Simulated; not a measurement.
Output of an unnamed-code run (abridged):

```
WARN dft: RAYON_NUM_THREADS=1 ignored (pool sized by the plan → 1); use --threads N
Pseudopotentials: kind: paw
Pseudopotential: Ga, paw, valence charge 13
Pseudopotential: As, paw, valence charge 15
Crystal: 2 atoms, lattice volume = 45.770 Å³
Basis set: ecut = 420 eV, 893 PW (Γ), exchange–correlation on 54×54×54 points (8 copies of the dense FFT grid, shifted against one another)
Bands: 18, of which v1, the nominal top of the filled ones, is band 14 counted from 1 (13 counted from 0)
Symmetry: 6 space group operations
Space group: R3m (ITA 160), of the structure as read, at distance tolerance 3.6e-5 Å
k-points: 65 of 512 (time reversal used)
PAW frozen core: Ga, regenerated for the run's functional, and the local potential with it
PAW frozen core: As, regenerated for the run's functional, and the local potential with it
Initial density: superposition of atomic densities (neutral atoms: chi_scale 0, normalization atom), corrected by the library's trained network
Initial wavefunctions: pseudopotential atomic-orbital guess
Eigensolver: davidson
Functional: x = pbesol(κ = 0.804, μ = 0.12345679012345678), c = pbesol(β = 0.046)
SCF iter   1: F=—  HF=-8556.844910 eV  |F-HF|=—  |Δ(HF+E_count)|=         —  Δρ=3.24e-3  dr2=7.83e-3  ethr=1.77e-3  ⟨swp⟩=6.0  Hψ=5522  notcnv=0
all-band conjugate gradients solve this SCF's bands
preconditioner: auto → none
SCF iter   2: F=—  HF=-8556.841937 eV  |F-HF|=—  |Δ(HF+E_count)|=   2.97e-3  Δρ=1.13e-3  dr2=5.60e-4  ethr=2.80e-5  ⟨swp⟩=2.1  Hψ=2275  notcnv=0
SCF iter   3: F=—  HF=-8556.841976 eV  |F-HF|=—  |Δ(HF+E_count)|=   3.96e-5  Δρ=4.26e-4  dr2=8.71e-5  ethr=2.00e-6  ⟨swp⟩=2.0  Hψ=1924  notcnv=0
SCF iter   4: F=—  HF=-8556.841976 eV  |F-HF|=—  |Δ(HF+E_count)|=   5.71e-8  Δρ=2.05e-4  dr2=1.21e-5  ethr=3.11e-7  ⟨swp⟩=2.0  Hψ=1755  notcnv=0
SCF iter   5: F=—  HF=-8556.841982 eV  |F-HF|=—  |Δ(HF+E_count)|=   5.73e-6  Δρ=3.67e-5  dr2=3.50e-7  ethr=4.33e-8  ⟨swp⟩=2.0  Hψ=1755  notcnv=0
SCF iter   6: F=-8556.841982 eV  HF=-8556.841982 eV  |F-HF|=2.87e-10  |Δ(HF+E_count)|=   3.46e-7  Δρ=3.29e-6  dr2=3.47e-9  ethr=3.57e-10  ⟨swp⟩=5.0  Hψ=4855  notcnv=0
SCF 1 converged in 6 iterations: F = -8556.841982 eV  dr2 = 3.47e-9
SCF converged after 6 iterations
Free energy (F): -8556.841982 eV
Harris-Foulkes:  -8556.841982 eV  (|F-HF|=2.87e-10)
Internal energy: -8556.841980 eV  (E = F + TS)
E sigma→0 (E₀):  -8556.841981 eV
Entropy (-TS):   -0.000003 eV (-0.001 meV/atom)
Fermi energy:    8.099089 eV
--- Per-component energies (eV) ---
  E_band       = -320.464082
  E_kinetic    = 219.089340
  E_local      = -3938.408198  (includes V_loc(G=0)·N_el)
  E_nonlocal   = -242.277268
  E_hartree    = 1979.504659
  E_xc         = -147.066089
  E_vxc        = -137.200321  (∫ρ·V_xc dr)
  E_paw        = -3742.795320  (= ΣΔE_a)
  E_vpaw       = -180.680030  (= ΣTr[D̂ρ^β])
  E_aug_tail   = -0.000112  (compensation charges beyond the density's cutoff)
  E_ewald      = -2686.718398
  E_core_change = 1.829407  (= ΣΔE_core)
  E_smearing   = -0.000003  (= −TS)
  E_closure    = -0.000000  (closes the sum)
  Σ components = -8556.841982   (vs F -8556.841982, Δ=0.00e0)
--- Forces (eV/Å), atoms counted from 1 ---
  atom   1  Ga    -0.27958995    -0.27958995    -0.27958995
  atom   2  As     0.27958934     0.27958934     0.27958934
  max |Σ_I F_I| component: 6.01e-7 eV/Å
--- Stress (GPa, compression-positive) ---
       -0.631576       0.748170       0.748170
        0.748170      -0.631576       0.748170
        0.748170       0.748170      -0.631576
  P = ⅓ Tr σ = -0.6316 GPa (-6.316 kbar)
  The stress holds the Pulay correction. Without it, at fixed plane waves, as pw.x and ABINIT print it: P = -0.6616 GPa
--- Band table (eV; the first three rows and the last of 65) ---
  k-point 0: bands = ["-27.2826", "-27.2762", "-27.2762", "-27.2669", "-27.2669", "-6.9017", "-6.8888", "-6.8888", "-6.8161", "-6.8161", "-4.7839", "7.6965", "7.9628", "7.9628", "8.2215", "11.5119", "11.5119", "11.7001"]
  k-point 1: bands = ["-27.2825", "-27.2762", "-27.2762", "-27.2669", "-27.2668", "-6.9075", "-6.8924", "-6.8858", "-6.8163", "-6.8162", "-4.6052", "5.9184", "7.5053", "7.7349", "9.3373", "11.8286", "11.9276", "12.0797"]
  k-point 2: bands = ["-27.2823", "-27.2761", "-27.2760", "-27.2669", "-27.2666", "-6.9344", "-6.8862", "-6.8792", "-6.8160", "-6.8154", "-4.1074", "3.7806", "7.0774", "7.3095", "9.1827", "12.2740", "12.5591", "13.6980"]
  k-point 64: bands = ["-27.2824", "-27.2750", "-27.2750", "-27.2671", "-27.2671", "-6.9744", "-6.8682", "-6.8682", "-6.8130", "-6.8130", "-2.9974", "1.0916", "6.7697", "6.7697", "8.8834", "12.5273", "12.5273", "15.5100"]
```

The structure:

```xyz
2
Lattice="0.0000 2.8391 2.8391 2.8391 0.0000 2.8391 2.8391 2.8391 0.0000" Properties=species:S:1:pos:R:3 pbc="T T T"
Ga     0.0289     0.0289     0.0289
As     1.4196     1.4196     1.4196
```

**Question.** Write an input that gives this output.

**Answer.** Other spellings and defaults could give the same log, and not every line can be read from it. The input that was run (DFT, PBEsol, plane waves, default PAW files made with PBE):

Unnamed-code input:
```yaml
# GaAs
crystal:
  lattice:
    - [0.000000, 2.839125, 2.839125]
    - [2.839125, 0.000000, 2.839125]
    - [2.839125, 2.839125, 0.000000]
  atoms:
    - { symbol: Ga, position: [0.005084, 0.005084, 0.005084] }
    - { symbol: As, position: [0.250000, 0.250000, 0.250000] }
basis:
  ecutwfc: 420.0
kpoints:
  mp_grid: { grid: [8, 8, 8] }
hamiltonian:
  xc: pbesol
  pseudopotentials: { kind: paw }
scf:
  occupations: { method: fermi_dirac, width: 0.02 }
output:
  forces: true
  eigenvalues: true
  stress: true
```

The starting cell has typed, rounded lattice constants, without a prior relaxation at this level. Its lattice was rescaled by up to half a per cent. One atom was moved a little off its site on purpose. The unnamed code's pressure includes its estimate of the finite-basis (Pulay) stress.

The unnamed code is a first-principles code.
